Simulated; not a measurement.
Step 3 of the relaxation of N on the Se site + 1 H in zinc-blende ZnSe, charge 0: positions (Å) and forces (eV/Å). All values below come from PBE, PAW (plane waves to 420 eV). 2×2×2 shifted k-points, no spin polarisation. The relaxation began from host sites, with small random moves. Other starts of this defect can end lower.

```
65
Lattice="11.4690 0.0000 0.0000 0.0000 0.0000 -11.4690 0.0000 11.4690 0.0000" Properties=species:S:1:pos:R:3:forces:R:3 pbc="T T T"
Zn     0.0009     0.0079     0.0006    0.0374   -0.0120    0.0344
Zn     0.1179     2.9831    -2.7622   -0.0251    0.0043    0.0403
Zn     2.7501     2.9598    -0.0785   -0.3616    0.2803   -0.4952
Zn     2.8753     0.0014    -2.8614    0.0226    0.0036    0.0489
N      1.6262     4.4795    -1.2265   -9.2571  -10.4421  -10.0043
Se     1.4387     1.4703    -4.2618    0.0263    0.1257    0.1318
Se     4.2786     1.4522    -1.4244   -0.0598    0.0705    0.0221
Se     4.2793     4.3059    -4.2797   -0.0563    0.0069    0.0627
Zn     0.0607     5.6434    -0.1243    0.2991   -0.4445   -0.2957
Zn     0.0011     8.6055    -2.8659    0.0149   -0.0331    0.0063
Zn     2.8724     8.6031     0.0046    0.0067   -0.0485    0.0051
Zn     2.7369     5.6331    -2.7884   -0.2977   -0.4593    0.3661
Se     1.4332    10.0363    -1.4298    0.0043    0.0173   -0.0169
Se     1.4327     7.1523    -4.2814   -0.0182   -0.0407    0.0167
Se     4.2812     7.1516    -1.4397   -0.0597   -0.0563   -0.0276
Se     4.3004    10.0346    -4.2969   -0.0078   -0.0027   -0.0144
Zn     0.0011     0.0102    -5.7209   -0.0338    0.0074    0.0010
Zn    -0.0038     2.8653    -8.6079    0.0136    0.0048    0.0009
Zn     2.8736     2.8706    -5.7271    0.0305    0.0337   -0.0179
Zn     2.8669     0.0078    -8.6037    0.0082   -0.0002   -0.0267
Se     1.4351     4.2965    -7.1686   -0.0139    0.0059    0.0080
Se     1.4354     1.4464   -10.0442   -0.0097    0.0438   -0.0600
Se     4.3008     1.4325    -7.1646   -0.0156    0.0133    0.0118
Se     4.2904     4.2964   -10.0528   -0.0338   -0.0115   -0.0199
Zn     0.0032     5.7402    -5.7382    0.0268    0.0147   -0.0029
Zn     0.0072     8.5993    -8.6102    0.0051   -0.0379   -0.0375
Zn     2.8704     8.5895    -5.7252    0.0119   -0.0218    0.0110
Zn     2.8697     5.7307    -8.6080    0.0022    0.0131   -0.0281
Se     1.4363    10.0359    -7.1604   -0.0033    0.0414    0.0342
Se     1.4305     7.1470   -10.0579   -0.0411   -0.0434   -0.0505
Se     4.3001     7.1653    -7.1715    0.0006    0.0079    0.0195
Se     4.3008    10.0372   -10.0322    0.0124    0.0228   -0.0105
Zn     5.7280     0.0050    -0.0074   -0.0416    0.0221    0.0112
Zn     5.7282     2.8647    -2.8648   -0.0560    0.0050    0.0144
Zn     8.6043     2.8740     0.0090   -0.0080    0.0137    0.0156
Zn     8.6166     0.0102    -2.8668   -0.0002    0.0247   -0.0387
Se     7.1689     4.2990    -1.4365    0.0185    0.0083    0.0054
Se     7.1668     1.4350    -4.2967    0.0304    0.0004    0.0142
Se    10.0739     1.4736    -1.4338    0.1303    0.1598    0.0295
Se    10.0708     4.3011    -4.2690    0.1563    0.0452    0.1395
Zn     5.7355     5.7399    -0.0032   -0.0404    0.0038    0.0049
Zn     5.7307     8.5913    -2.8682   -0.0343   -0.0217    0.0231
Zn     8.6049     8.5999    -0.0011    0.0297   -0.0379    0.0060
Zn     8.6043     5.7365    -2.8698   -0.0197    0.0206    0.0293
Se     7.1752    10.0380    -1.4382    0.0094    0.0342    0.0047
Se     7.1653     7.1642    -4.3037    0.0215   -0.0106   -0.0081
Se    10.0486     7.1562    -1.4391    0.0124   -0.0319    0.0021
Se    10.0380    10.0362    -4.2974    0.0019    0.0214   -0.0121
Zn     5.7311    -0.0011    -5.7323    0.0165   -0.0140   -0.0057
Zn     5.7291     2.8655    -8.6021   -0.0186    0.0178   -0.0397
Zn     8.6074     2.8646    -5.7216    0.0043   -0.0303   -0.0063
Zn     8.6037     0.0020    -8.6055   -0.0105   -0.0140    0.0101
Se     7.1731     4.3030    -7.1663    0.0307   -0.0112    0.0414
Se     7.1660     1.4321   -10.0365    0.0198    0.0086   -0.0122
Se    10.0357     1.4343    -7.1620    0.0177    0.0137    0.0045
Se    10.0550     4.3051   -10.0512    0.0342    0.0197   -0.0719
Zn     5.7205     5.7273    -5.7289   -0.0203    0.0131    0.0153
Zn     5.7360     8.6056    -8.6006   -0.0117   -0.0200   -0.0067
Zn     8.6016     8.5975    -5.7369   -0.0125    0.0128    0.0029
Zn     8.6107     5.7350    -8.6128    0.0104    0.0020   -0.0214
Se     7.1681    10.0360    -7.1684    0.0201    0.0164    0.0184
Se     7.1704     7.1714   -10.0367    0.0002   -0.0094    0.0015
Se    10.0367     7.1701    -7.1718    0.0125   -0.0102    0.0072
Se    10.0374    10.0368   -10.0404    0.0069    0.0092    0.0115
H      2.0661     4.9800    -0.7522    9.4615   10.6747   10.0966
```

The cell's energy here lies 2.10 eV above the relaxed end, reached after 13 steps.
